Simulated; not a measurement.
CaO under load (space group R-3m), r2SCAN, rigid bands. Condition of this run: biaxial stress in (111) of -2.2 GPa (compression positive) (the target of the relaxation). Band gap 4.16 eV, N_c = 3.84e19 cm⁻³ and N_v = 6.45e19 cm⁻³ at 300 K, conductivity masses of 0.572 mₑ (electrons) and 1.52 mₑ (holes). Take k_BT = 0.02585 eV.

Task: What thermal injection velocity √(2k_BT/πm) limits a ballistic channel?

Result: 7.11e6 cm/s for electrons and 4.36e6 cm/s for holes, a ratio of √(m_h/m_e) = 1.63, for dilute carriers.

Task: Find the intrinsic carrier density and the intrinsic Fermi level.

Result: n_i = √(N_c N_v) exp(−E_g/2k_BT) = 4.98e19 × exp(−80.46) = 5.7e-16 cm⁻³. The level lies (k_BT/2) ln(N_v/N_c) = 7 meV from mid-gap (positive towards the conduction band). Each 0.1 eV added to the gap lowers n_i by a factor of 6.9.

Task: A film of it is 3 nm thick. Estimate the confinement energies in an infinite well.

Result: ħ²π²/(2m t²) = 0.376 eV·nm²/(m/mₑ × t²) gives 73.0 meV for electrons and 27.5 meV for holes, so the gap would widen to about 4.26 eV. Finite barriers and nonparabolic bands lower this, and with several valleys or bands the heaviest mass along the normal sets the lowest level, not this average.

Rigid bands with the computed gap; masses take one relaxation time for all states. Spin-orbit coupling is left out; where it splits the top of the valence band, N_v and the p-type Seebeck coefficient come out somewhat high without it. Geometry: cell and atoms relaxed with PBEsol.
